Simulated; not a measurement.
**Effect of biaxial strain −3.90 %, plane normal [111], relaxed out of plane on Li2Ca**

Take Li$_{2}$Ca in the cubic Laves (MgCu2 type) structure (space group Fd-3m, No. 227; a = 8.673 Å) as the base. Axes: x, y, z lie along the cube axes.

One thing is altered: compressive biaxial strain of 3.90 % in the plane normal to [111], as in epitaxy on a mismatched substrate; the out-of-plane cell vector and the atoms relax.

Method: PBEsol, spin-orbit coupling left out. Settings: 9×9×9 k-points, 0.05 eV Fermi–Dirac smearing.

The volume per atom drops by 1.29 Å³, from 27.19 Å³ to 25.90 Å³ and the space group becomes R-3m (No. 166) (base: Fd-3m (No. 227)). The shortest interatomic distance falls by 0.120 Å (3.067 Å → 2.947 Å) and the energy rises by 8.6 meV/atom. The pressure (mean of the normal stresses, compression positive) goes from zero to 0.8 GPa and the band gap remains zero. The out-of-plane strain is +3.15 % (rough) and the mean in-plane stress (compression positive) is +1.3 GPa (rough).

Without a gap, meshes like the base's 9×9×9 leave anisotropic stresses uncertain by several tenths of a GPa, and small strain energies with them. Stability against distortions was not tested.
